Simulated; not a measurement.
Here is the system:

End structure of a constructed model of the (100) surface of fcc Ni, ferromagnetic, from a spin-polarised start, a layer of Cr in place of the second plane (bottom of the slab: a bare face, its two planes held):

```
CELL_PARAMETERS angstrom
      2.48857     0.00000     0.00000
      0.00000     2.48857     0.00000
      0.00000     0.00000    25.00000
ATOMIC_POSITIONS crystal
  Ni 0.50000 0.50000 0.32043
  Ni 0.00000 0.00000 0.39082
  Ni 0.50000 0.50000 0.46102
  Ni 0.00000 0.00000 0.53310
  Cr 0.50000 0.50000 0.60435
  Ni 0.00000 0.00000 0.67203
```

Model: 6-atom slab, 9.0 Å thick at the start (thin: gaps and levels are the slab's own), 15x15x1 mesh, Fermi-Dirac 0.1 eV, dipole correction, 2 atoms held, the rest relaxed; held to the start's symmetry, so lower structures may exist; spin-polarised, ending with about 2.1 μB a cell; orders that need a larger cell were not tried, no spin-orbit, no U. It is one candidate, not shown to be the stable structure of the face.

What is the computed work function of the top face (unnamed code with PBE)?

4.45 eV
